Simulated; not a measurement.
The structure below was relaxed with r2SCAN, no spin-orbit coupling, at a pressure of 0.9 GPa.

```
CELL_PARAMETERS angstrom
      0.00000     3.16434     3.16434
      3.16434     0.00000     3.16434
      3.16434     3.16434     0.00000
ATOMIC_POSITIONS crystal
  Te 0.00000 0.00000 0.00000
  Sn 0.50000 0.50000 0.50000
```

### Question
Find the space group and the Wyckoff positions.

### Answer
Space group Fm-3m (No. 225); a = 6.329 Å, b = 6.329 Å, c = 6.329 Å, α = 90.00°, β = 90.00°, γ = 90.00°

```tsv
atom	site	symmetry	x	y	z
Te	4a	m-3m	0.0000	0.0000	0.0000
Sn	4b	m-3m	0.5000	0.5000	0.5000
```

### Question
Describe the coordination.

### Answer
The crystal has 8 atoms in its conventional cell. Lattice parameters: a = 6.329 Å, b = 6.329 Å, c = 6.329 Å, α = 90.00°, β = 90.00°, γ = 90.00°. Te is coordinated by 6 Sn at 3.164 Å (octahedral). Sn is coordinated by 6 Te at 3.164 Å (octahedral). (Neighbours: up to the widest gap in distance over summed covalent radii, below 1.35, at either atom.)

Spin-orbit coupling is missing from the scalar runs, and it is large for Te. Relaxations can't break the symmetry they start with, and stability was not tested. Gaps this small are within the error of the level of theory; whether a gap is open can change with it.
